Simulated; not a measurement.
The parent structure is HgF2 in the fluorite structure (space group Fm-3m, No. 225; a = 5.539 Å).

Level of theory: PBEsol, PAW, cutoff 420 eV, no SOC.

Base values:

| Item | Result |
|---|---|
| Pressure | 0.01 GPa |
| Width of the top valence band | 0.27 eV |

One thing is altered: every lattice vector is shortened by 0.50 %, atoms relaxed at fixed cell.

Estimate the effect on the pressure.

The pressure goes up by 1.585 GPa, from 0.01 GPa to 1.59 GPa.

What does the calculation give for the width of the top valence band after the change?

The width of the top valence band increases by 0.02 eV (0.27 eV → 0.29 eV).

Spin-orbit coupling, missing from the scalar runs, can matter with Hg. The levels and masses belong to the bands next to the band gap. The cells carry an imposed strain or load. No phonon test of stability was made.
